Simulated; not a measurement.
GaN in the zinc blende structure; conventional cell a = b = c = 4.4982 Å, α = β = γ = 90.00°.

Another polymorph of this substance is known too; which is more stable was not tested here. Dynamical quadrupoles are not included in the interpolation of the phonons between the solved wave vectors.

By how much do the lattice constants and the volume change from 300 K to 525 K (quasi-harmonic approximation, DFT at the PBEsol level), and how far does the bulk modulus soften?

a by 0.11 %, the volume by 0.34 %; B_T goes from 182 to 178 GPa. No phase change or melting is allowed for: the numbers belong to this structure as given.

The PAW data sets were generated under PBE and serve the other functionals too.
